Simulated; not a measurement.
Subject: the energy of configuration A over configuration B. The value is E(A) − E(B).

Cell A: a slab of composition Al48H2, 50 atoms, rectangular cell of 8.10 × 8.59 Å (69.6 Å²), symmetry Pmm2, 11.4 Å thick under 16 Å of vacuum, in-plane vectors held at the given values, so it may be strained; planes from bottom to top: Al6 × 8 | H2, its two faces unlike (dipole correction applied); a model cell; spin state with PBE: run without spin, k-point mesh 5×4×1.
```
Al24H
1.0
    8.10000     0.00000     0.00000
    0.00000     8.59135     0.00000
    0.00000     0.00000    27.22324
Al H
48 2
Direct
  0.25163   0.16642   0.29909
  0.74837   0.16642   0.29909
  0.25163   0.50024   0.29909
  0.74837   0.50024   0.29909
  0.25032   0.83333   0.29910
  0.74968   0.83333   0.29910
  0.00000   0.00056   0.34630
  0.50000   0.99986   0.34707
  0.00000   0.33333   0.34589
  0.50000   0.33333   0.34703
  0.00000   0.66611   0.34630
  0.50000   0.66681   0.34707
  0.24949   0.16672   0.40048
  0.75051   0.16672   0.40048
  0.24949   0.49995   0.40048
  0.75051   0.49995   0.40048
  0.24980   0.83333   0.40036
  0.75020   0.83333   0.40036
  0.00000   0.99950   0.45103
  0.50000   0.99972   0.45067
  0.00000   0.33333   0.45048
  0.50000   0.33333   0.45057
  0.00000   0.66717   0.45103
  0.50000   0.66695   0.45067
  0.25300   0.16519   0.50408
  0.74700   0.16519   0.50408
  0.25300   0.50148   0.50408
  0.74700   0.50148   0.50408
  0.25328   0.83333   0.50468
  0.74672   0.83333   0.50468
  0.00000   0.00044   0.55394
  0.50000   0.99884   0.55572
  0.00000   0.33333   0.55178
  0.50000   0.33333   0.55487
  0.00000   0.66623   0.55394
  0.50000   0.66783   0.55572
  0.25055   0.16701   0.60792
  0.74945   0.16701   0.60792
  0.25055   0.49966   0.60792
  0.74945   0.49966   0.60792
  0.24535   0.83333   0.60959
  0.75465   0.83333   0.60959
  0.00000   0.00961   0.65818
  0.50000   0.99961   0.65648
  0.00000   0.33333   0.65106
  0.50000   0.33333   0.65646
  0.00000   0.65705   0.65818
  0.50000   0.66706   0.65648
  0.00000   0.67140   0.71683
  0.00000   0.99527   0.71683
```

Cell B: a slab of composition Al48H2, 50 atoms, rectangular cell of 8.10 × 8.59 Å (69.6 Å²), symmetry Pmm2, 12.9 Å thick under 17 Å of vacuum, in-plane vectors held at the given values, so it may be strained; planes from bottom to top: Al6 × 8 | H2; a model cell; spin state with PBE: run without spin, k-point mesh 5×4×1.
```xyz
50
Lattice="8.1000 0.0000 0.0000 0.0000 8.5913 0.0000 0.0000 0.0000 29.5232" Properties=species:S:1:pos:R:3 pbc="T T T"
Al     2.0250     1.4325     8.1517
Al     6.0750     1.4321     8.1527
Al     2.0250     4.2950     8.1517
Al     6.0750     4.2955     8.1527
Al     2.0250     7.1595     8.1521
Al     6.0750     7.1595     8.1517
Al     0.0000     0.0000     9.4620
Al     4.0500     0.0000     9.4620
Al     0.0001     2.8638     9.4623
Al     4.0499     2.8638     9.4623
Al     0.0000     5.7276     9.4620
Al     4.0500     5.7276     9.4620
Al     2.0250     1.4319    10.9206
Al     6.0750     1.4319    10.9213
Al     2.0250     4.2956    10.9206
Al     6.0750     4.2956    10.9213
Al     2.0250     7.1595    10.9211
Al     6.0750     7.1595    10.9204
Al    -0.0003    -0.0001    12.3007
Al     4.0503    -0.0001    12.3007
Al     0.0002     2.8638    12.3007
Al     4.0498     2.8638    12.3007
Al    -0.0003     5.7276    12.3007
Al     4.0503     5.7276    12.3007
Al     2.0250     1.4320    13.7589
Al     6.0750     1.4318    13.7596
Al     2.0250     4.2956    13.7589
Al     6.0750     4.2957    13.7596
Al     2.0250     7.1595    13.7591
Al     6.0750     7.1595    13.7591
Al     0.0003     0.0001    15.1394
Al     4.0497     0.0001    15.1394
Al    -0.0001     2.8638    15.1388
Al     4.0501     2.8638    15.1388
Al     0.0003     5.7275    15.1394
Al     4.0497     5.7275    15.1394
Al     2.0250     1.4317    16.5980
Al     6.0750     1.4319    16.5979
Al     2.0250     4.2959    16.5980
Al     6.0750     4.2957    16.5979
Al     2.0250     7.1595    16.5997
Al     6.0750     7.1595    16.5976
Al    -0.0002     0.0001    17.9075
Al     4.0502     0.0001    17.9075
Al     0.0001     2.8638    17.9081
Al     4.0499     2.8638    17.9081
Al    -0.0002     5.7275    17.9075
Al     4.0502     5.7275    17.9075
H      2.0250     6.7839    21.0819
H      2.0250     7.5350    21.0819
```

All numbers come from an electronic-structure code, plane waves with PAW, the program's default PAW set, cutoff 420 eV, 500 eV for r2SCAN. The structures are at rest with PBE+D3(BJ), within the held lattices; other levels are single points on them. Neutral cells; Fermi-Dirac smearing of at most 0.10 eV in the solids, energies taken to zero width. The lattices are those relaxed with PBE+D3(BJ) or held as stated, so at other levels the solids can be strained, which adds to the spread. Larger cells are relaxed from a start prepared with the learned potential CHGNet, on a coarser mesh till forces fall under 0.03 eV/Å, which some starts already meet. A dispersion term (D3(BJ), or D4 for r2SCAN) was computed beside these levels and is taken off wherever the name lacks it. Nuclei at rest; no vibrational terms. Cells are local rest points, mostly with their start's symmetry. No correction for cell size. Cell A has symmetry Pmm2 and got no random move, so less symmetric positions, which may lie lower, weren't tried. Cell B has symmetry Pmm2 and got no random move, so less symmetric positions, which may lie lower, weren't tried.

Levels: PBE, PBE+D3(BJ), LDA, RPBE, r2SCAN, r2SCAN+D4.

Q: Say for each level which of the two is the more stable.

A: B: PBE (0.11), RPBE (0.22); too close to call: PBE+D3(BJ) (0.02), r2SCAN (-0.04); A: LDA (-0.13), r2SCAN+D4 (-0.07) (values in eV; within 0.05 eV of zero counts as too close to call). The levels span 0.35 eV, from LDA (-0.13) to RPBE (0.22). They disagree on the sign.
